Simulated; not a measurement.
B6As, response to strain

Take B$_{6}$As (space group R-3m, No. 166; a = 6.1227 Å, c = 11.8439 Å (hexagonal axes); a cell from a computed database, its experimental status unchecked) as the base. Axes: x lies along a and z along c of the hexagonal cell.

Strains are applied to the cell and any free atomic positions relax; under biaxial strain the out-of-plane vector relaxes too; under stress the whole cell relaxes.

The values are results of PBEsol (PAW; 420 eV plane waves; spin-orbit coupling left out), not measurements.

```json
[
 {"case": "base", "width of the top valence band": "0.94 eV", "out-of-plane strain": "–", "band gap": "2.62 eV", "gap character": "indirect, k = (0, 0, 0.167) in the run's primitive reciprocal basis (only 4 meV above Γ) → L"},
 {"case": "biaxial strain −3.51 %, plane normal [001], relaxed out of plane", "width of the top valence band": "1.01 eV", "out-of-plane strain": "+1.48 %", "band gap": "2.50 eV", "gap character": "indirect, F–Γ (71 % along) → L"},
 {"case": "biaxial strain −1.24 %, plane normal [001], relaxed out of plane", "width of the top valence band": "0.88 eV", "out-of-plane strain": "+0.48 %", "band gap": "2.67 eV", "gap character": "indirect, k = (0, 0.167, 0) in the run's primitive reciprocal basis → L"},
 {"case": "biaxial strain +0.28 %, plane normal [001], relaxed out of plane", "width of the top valence band": "0.96 eV", "out-of-plane strain": "-0.10 %", "band gap": "2.61 eV", "gap character": "indirect, Γ → L"},
 {"case": "uniaxial stress, 5 GPa compression along z", "width of the top valence band": "0.98 eV", "out-of-plane strain": "–", "band gap": "2.58 eV", "gap character": "indirect, Γ → L"}
]
```

Beyond what the load breaks, stability against distortions was not tested.
